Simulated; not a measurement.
## A computed series for LiNbO3: response to strain

Consider LiNbO$_{3}$ (space group R3c, No. 161).

```xyz
10
Lattice="2.5684 1.4829 4.6290 -2.5684 1.4829 4.6290 0.0000 -2.9657 4.6290" Properties=species:S:1:pos:R:3 pbc="T T T"
Li     0.0000     0.0000     9.7499
Li     0.0000     0.0000     2.8063
Nb     0.0000     0.0000    13.6663
Nb     0.0000     0.0000     6.7227
O     -0.6530     1.4373     8.1635
O      1.5713    -0.1531     8.1635
O     -0.9182    -1.2842     8.1635
O      0.9971     1.3298     5.8489
O      0.6530    -1.5284     5.8489
O     -1.6502     0.1987     5.8489
```

Cartesian axes are those of the cell as printed.

Strains are applied to the cell and any free atomic positions relax. Under uniaxial strain the other cell strains are held at zero.

Level of theory: r2SCAN, no spin-orbit coupling, earlier PAW set.

Notes on the quantities. pressure: mean of the normal stresses, compression positive; band gap: an upper bound: an edge found on the path is not a true extremum; the base alone.

```json
[
 {"change": "base", "pressure": "0.00 GPa", "band gap": "4.01 eV", "volume per atom": "10.58 Å³", "largest internal atomic displacement": "–"},
 {"change": "isotropic strain +1.02 %", "pressure": "-3.26 GPa", "band gap": "3.99 eV", "volume per atom": "10.90 Å³", "largest internal atomic displacement": "___"},
 {"change": "uniaxial strain ε_yy = −4.19 %", "pressure": "5.45 GPa", "band gap": "4.02 eV", "volume per atom": "10.13 Å³", "largest internal atomic displacement": "___"},
 {"change": "uniaxial strain ε_yy = +5.37 %", "pressure": "-4.71 GPa", "band gap": "3.83 eV", "volume per atom": "11.15 Å³", "largest internal atomic displacement": "0.093 Å"},
 {"change": "uniaxial strain ε_zz = +0.31 %", "pressure": "-0.38 GPa", "band gap": "4.01 eV", "volume per atom": "10.61 Å³", "largest internal atomic displacement": "–"}
]
```

Problem. Estimate the withheld entries. The one displacement shown gives only their rough size; the solution lists the computed values.

Solution. 
- isotropic strain +1.02 %, largest internal atomic displacement: 0.030 Å
- uniaxial strain ε_yy = −4.19 %, largest internal atomic displacement: 0.053 Å

No phonon test of stability was made.
